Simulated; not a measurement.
Ni, three planes-slab (1×1) on hcp Ru, six planes-slab (1×1), started at parallel, shifted by (2/3,1/3) (facing atoms over hollows or bridges; layers strained to one cell; started ferromagnetic); the local minimum reached from a spacing of 2.3 Å, and another start can end elsewhere

Method: PBE+D3(BJ) (plane waves to 420 eV, PAW). No spin–orbit coupling; the geometry lies near a switch of the D3 term's coordination numbers. Its k-point mesh 18×18×1, Fermi–Dirac width 0.05 eV. A dipole correction is on.

| Property | Result |
|---|---|
| gap between facing atomic planes | 2.09 Å |
| step of the vacuum level across the stack (top less bottom) | -0.24 eV |
| in-plane strain of Ni, three planes-slab against the same thin slab relaxed alone | +10.4 % |
| interaction energy of the frozen layers | -342.4 meV/Å² |
| interaction energy without the D3 term at this geometry | -256.7 meV/Å² |
| work functions of the lower and upper faces | 5.06 and 4.83 eV |

```xyz
9
Lattice="2.6801 0.0000 0.0000 -1.3401 2.3210 0.0000 0.0000 0.0000 35.0900" Properties=species:S:1:pos:R:3 pbc="T T T"
Ru     0.0000     1.5474     9.2411
Ru     1.3401     0.7737    11.3142
Ru     0.0000     1.5474    13.4499
Ru     1.3401     0.7737    15.6217
Ru     0.0000     1.5474    17.7476
Ru     1.3401     0.7737    19.8580
Ni     0.0000     0.0000    21.9456
Ni     0.0000     1.5474    23.8694
Ni     1.3401     0.7737    25.7426
```
Starting moments (μB, in the order of the record's atoms Ru Ru Ru Ru Ru Ru Ni Ni Ni): 0.0 0.0 0.0 0.0 0.0 0.0 0.7 0.7 0.7.
